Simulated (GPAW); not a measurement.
A self-consistent single point of MgSe (F-43m, 2 atoms in the cell) with GPAW.

Method of the run: PBEsol, GPAW PAW datasets PBEsol (made by gpaw-setup) (plane waves; GPAW 25.7.0).

The change in words: lattice scaled by 0.98. Reference geometry:
```yaml
crystal:
  lattice:
    - [0.00000, 2.96893, 2.96893]
    - [2.96893, 0.00000, 2.96893]
    - [2.96893, 2.96893, 0.00000]
  atoms:
    - { symbol: Mg, position: [0.00000, 0.00000, 0.00000] }
    - { symbol: Se, position: [0.25000, 0.25000, 0.25000] }
```

Reference input (self-consistent single point, DFT PBEsol, plane waves, GPAW PAW datasets PBEsol (made by gpaw-setup)): mode = pw; ecut = 800 eV; xc = PBEsol; kpts = 7 7 7; mesh shift (steps) = 0 0 0; occupations.name = fermi-dirac; occupations.width = 0.02 eV; nbands = -6; convergence.bands = -4; symmetry.symmorphic = false; symmetry.tolerance = 0.0005; maxiter = 150. This run's input differs from it in these lines:

```diff
@@ -5,7 +5,7 @@
 atoms = Atoms(['Mg', 'Se'],
-              cell=[[0.000000, 2.968930, 2.968930],
-                    [2.968930, 0.000000, 2.968930],
-                    [2.968930, 2.968930, 0.000000]],
+              cell=[[0.000000, 2.909551, 2.909551],
+                    [2.909551, 0.000000, 2.909551],
+                    [2.909551, 2.909551, 0.000000]],
               positions=[[0.000000, 0.000000, 0.000000],
-                         [1.484465, 1.484465, 1.484465]],
+                         [1.454775, 1.454775, 1.454775]],
               pbc=True)
```

Output (repeated stretches shortened):

```
     iter     time        total  log10-change:
                         energy   eigst   dens
iter:   1 --:--:--    -8.311764   +0.60
iter:   2 --:--:--    -8.275276   -0.25  -1.14
iter:   3 --:--:--    -8.068015   -1.07  -1.17
iter:   4 --:--:--    -8.071886   -1.91  -1.56
iter:   5 --:--:--    -8.078681   -2.57  -1.67
iter:   6 --:--:--    -8.072381c  -3.21  -2.09
iter:   7 --:--:--    -8.072371c  -4.63  -2.98
iter:   8 --:--:--    -8.072392c  -5.03  -2.96
iter:   9 --:--:--    -8.072389c  -5.56  -3.41
iter:  10 --:--:--    -8.072389c  -6.41  -3.69
iter:  11 --:--:--    -8.072389c  -5.95  -3.69
iter:  12 --:--:--    -8.072386c  -7.13  -3.97
iter:  13 --:--:--    -8.072385c  -7.40c -4.20c
Converged after 13 iterations.

Dipole moment: (-3.282545, -3.282545, -3.282545) |e|*Ang

Energy contributions relative to reference atoms: (reference = -71496.016937)

Kinetic:        +13.697123
Potential:      -11.978306
External:        +0.000000
XC:              -9.729340
Entropy (-ST):   -0.000000
Local:           -0.061862
SIC:             +0.000000
--------------------------
Free energy:     -8.072385
Extrapolated:    -8.072385

Showing only first 2 kpts
 Kpt  Band  Eigenvalues  Occupancy
  0     6      2.39518    2.00000
  0     7      2.39518    2.00000
  0     8      5.18390    0.00000
  0     9      9.62475    0.00000

  1     6      2.11588    2.00000
  1     7      2.11588    2.00000
  1     8      6.45416    0.00000
  1     9      8.89203    0.00000

Fermi level: 3.23719

Gap: 2.789 eV
Transition (v -> c):
  (s=0, k=0, n=7, [0.00, 0.00, 0.00]) -> (s=0, k=0, n=8, [0.00, 0.00, 0.00])
No difference between direct/indirect transitions
Energy (eV): -8.072385

Forces in eV/Ang:
  0 Mg    0.00000   -0.00000   -0.00000
  1 Se   -0.00000   -0.00000   -0.00000

Stress tensor:
    -0.020797    -0.000000    -0.000000
    -0.000000    -0.020797     0.000000
    -0.000000     0.000000    -0.020797
Stress (GPa, Voigt): [-3.332 -3.332 -3.332  0.    -0.    -0.   ]
```

The run converged in 13 iterations. GPAW prints stress with tension positive. Against the reference run the free energy rises by 15.5 meV/atom, the pressure goes from 0.05 to 3.33 GPa and the gap on the mesh goes from 2.527 to 2.789 eV.

The starting cell comes from a database of computed structures (which also holds hypothetical and non-ambient phases and stackings), without a prior relaxation at this level. For this run, on top of that: lattice scaled by 0.98. With a pressure of about 3 GPa the cell is away from its equilibrium volume at this level.
